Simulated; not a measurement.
Monolayer InSe

Computed with HSE06, at the PBE geometry (plane waves to 420 eV, PAW).

Model: 4-atom slab, 6x6x1 mesh, Fermi-Dirac 0.025 eV, dipole correction, single point; on the structure that PBE left under its start's symmetry; no spin, no spin-orbit, no U.

| Property | Result |
|---|---|
| gap of the slab on its k-mesh | 2.15 eV |
| highest filled level below the top vacuum level | 6.48 eV |
| cost | around 6 core-minutes (rough) |
